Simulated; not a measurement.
Consider the strain energy of CaO, cell A over cell B. The value is E(A) − E(B), in meV per atom.

A: CaO (rock salt, Fm-3m), 2 atoms in the cell, strained: lattice held at the given values, k-point mesh 10×10×10 on the run's own vectors.
```
CaO
1.0
    3.64867     0.00000     0.00000
    1.82434     3.15984     0.00000
    1.82434     1.05328     2.97913
Ca O
1 1
Direct
  0.00000   0.00000   0.00000
  0.50000   0.50000   0.50000
```

B: CaO (rock salt, Fm-3m), 2 atoms in the cell, strained: lattice held at the given values, k-point mesh 11×11×11 on the run's own vectors.
```xyz
2
Lattice="3.4019 0.0000 0.0000 1.7009 2.9461 0.0000 1.7009 0.9820 2.7776" Properties=species:S:1:pos:R:3 pbc="T T T"
Ca     0.0000     0.0000     0.0000
O      3.4019     1.9641     1.3888
```

Plane-wave PAW calculations with the program, its default PAW set, cutoff 420 eV, 500 eV for r2SCAN. The structures are at rest with PBE, within the held lattices; other levels are single points on them. HSE06 runs on coarser k-point meshes, mended by the PBE difference between the two meshes. Neutral cells; Fermi-Dirac smearing of at most 0.05 eV in the solids, energies taken to zero width. The lattices are those relaxed with PBE or held as stated, so at other levels the solids can be strained, which adds to the spread. A dispersion term (D3(BJ), or D4 for r2SCAN) was computed beside these levels and is taken off wherever the name lacks it. No zero-point or thermal terms. No phonons were computed, so the higher form may be unstable once its symmetry is let go.

Problem. Predict the value from r2SCAN.

Solution. 205 meV/atom for A less B, so CaO (rock salt, Fm-3m) (B) lies lower.

Problem. List the value at the remaining levels and say how far they part.

Solution. 
| Functional | value (meV/atom) | less r2SCAN |
|---|---|---|
| PBE | 155 | -50 |
| HSE06 | 199 | -6 |

The levels span 50 meV/atom, from PBE (155) to r2SCAN (205).
